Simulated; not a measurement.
CsPbCl3: response to strain

Start from CsPbCl₃ in the cubic perovskite structure (space group Pm-3m, No. 221; a = 5.6188 Å). Axes: x, y, z lie along the cube axes.

Strains are applied to the cell and any free atomic positions relax.

All numbers come from Kohn–Sham DFT with the PBEsol functional, run with PAW and 420 eV plane waves, no spin-orbit coupling.

Notes on the quantities. energy relative to the base: free energy F.

| variant | band gap | energy relative to the base | volume per atom |
|---|---|---|---|
| base | 1.83 eV | 0 meV/atom | 35.48 Å³ |
| tensor shear ε_xy = +0.67 % | 1.81 eV | +0.1 meV/atom | 35.48 Å³ |
| tensor shear ε_xy = +2.00 % | 1.75 eV | +0.8 meV/atom | 35.46 Å³ |
| tensor shear ε_xy = +1.00 % | 1.79 eV | +0.2 meV/atom | 35.47 Å³ |
| tensor shear ε_xy = +1.33 % | 1.78 eV | +0.4 meV/atom | 35.47 Å³ |
| tensor shear ε_xy = +1.67 % | 1.77 eV | +0.6 meV/atom | 35.47 Å³ |
| tensor shear ε_xy = +0.33 % | ___ | 0.0 meV/atom | 35.48 Å³ |

### Question
What belongs in the blanks?

### Answer

- tensor shear ε_xy = +0.33 %, band gap: 1.82 eV

Spin-orbit coupling, missing from the scalar runs, can matter with Pb. Whether these cells are dynamically stable was not tested. Many cubic perovskites are stable only at high temperature; tilts and polar distortions were not tested. This is not the structure that CsPbCl3 has at room temperature and ambient pressure.
